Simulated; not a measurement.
zinc blende AlAs, (001) cell, strained to AlP (held in plane at the lattice of AlP): strain -3.84 and -3.84 % in plane, +3.46 % along the normal after relaxing.

```
CELL_PARAMETERS angstrom
      3.89517     0.00000     0.00000
      0.00000     3.89517     0.00000
      0.00000     0.00000     5.92680
ATOMIC_POSITIONS crystal
  Al 0.00000 0.00000 0.00000
  As 0.50000 0.00000 0.25000
  Al 0.50000 0.50000 0.50000
  As 0.00000 0.50000 0.75000
```

Levels used, each named beside its values: PBE (plane waves to 420 eV, PAW); HSE06 (plane waves to 420 eV, PAW). Geometries and values that name no level are of the first. Scalar-relativistic, without spin–orbit coupling; PBE gaps are too small against experiment. Its k-point mesh 8×8×5, Fermi–Dirac width 0.01 eV. HSE06 ran on meshes of its own (5×5×4); its edges and gaps are taken over the mesh and over extra points off it, mostly where PBE has its edges.

All levels ran on one geometry.

| level | mesh | gap (eV) | valence edge over the mean potential (eV) | conduction edge (eV) |
|---|---|---|---|---|
| PBE | 8×8×5 | 1.18 | 1.45 | 2.63 |
| HSE06 | 5×5×4 | 1.80 | 1.01 | 2.81 |
